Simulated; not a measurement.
The parent structure is TiAl (space group P4/mmm, No. 123; a = 2.797 Å, c = 4.032 Å). Axes: x, y, z lie along a, b, c of the conventional cell.

Level of theory: PBEsol (PAW, no SOC).

Strains are applied to the cell and any free atomic positions relax; under biaxial strain the out-of-plane vector relaxes too.

One change was made to it. Results:

```json
[
 {"quantity": "pressure (mean of the normal stresses, compression positive)", "base": "0.0 GPa", "after": "1.3 GPa"},
 {"quantity": "shortest interatomic distance", "base": "5.286 bohr", "after": "5.230 bohr"}
]
```

Question: What was done to the base?
(A) tensor shear ε_yz = −3.55 %
(B) biaxial strain −2.15 %, plane normal [001], relaxed out of plane
(C) biaxial strain −1.06 %, plane normal [001], relaxed out of plane
(D) uniaxial strain ε_yy = +4.86 %

Answer: C, biaxial strain −1.06 %, plane normal [001], relaxed out of plane. For comparison, the shortest interatomic distance in the other runs: uniaxial strain ε_yy = +4.86 % gives 5.286 bohr; biaxial strain −2.15 %, plane normal [001], relaxed out of plane gives 5.172 bohr; tensor shear ε_yz = −3.55 % gives 5.204 bohr.

Without a gap, meshes like the base's 17×17×12 leave anisotropic stresses uncertain by several tenths of a GPa, and small strain energies with them. No phonon test of stability was made. The final runs are not spin-polarised.
